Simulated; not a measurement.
The reference is InPd in the CsCl type structure (space group Pm-3m, No. 221; a = 3.2480 Å; relaxed with 0.1 eV smearing). Axes: x, y, z lie along the cube axes.

Structures relaxed with PBEsol/PAW, spin-orbit coupling left out.

Base:

Simulated powder pattern, Cu Kα1, λ = 1.54056 Å (kinematic, ideal powder, no thermal factors, no anomalous dispersion; the 8 strongest lines at most, above 2 %, up to 2θ = 90°):

| 2θ (°) | I/Imax (%) | hkl |
|---|---|---|
| 39.19 | 100 | (110) |
| 56.63 | 16 | (200) |
| 71.03 | 32 | (211) |
| 84.25 | 10 | (220) |

One thing is altered: a pure shear with ε_xy = ε_yx = 0.0114, atoms relaxed at fixed cell.

After the change:

Simulated powder pattern, Cu Kα1, λ = 1.54056 Å (kinematic, ideal powder, no thermal factors, no anomalous dispersion; the 8 strongest lines at most, above 2 %, up to 2θ = 90°):

| 2θ (°) | I/Imax (%) | hkl |
|---|---|---|
| 38.73 | 26 | (110) |
| 39.20 | 100 | (101) |
| 39.66 | 24 | (1 -1 0) |
| 56.64 | 24 | (002) |
| 70.42 | 17 | (211) |
| 70.72 | 8.2 | (112) |
| 71.66 | 16 | (2 -1 1) |
| 84.26 | 10 | (202) |

The indices refer to the base's conventional cell; one index is shown for lines that coincide. The space group is now Cmmm (No. 65).

The cells carry an imposed strain or load. No phonon test of stability was made. The final runs are not spin-polarised.
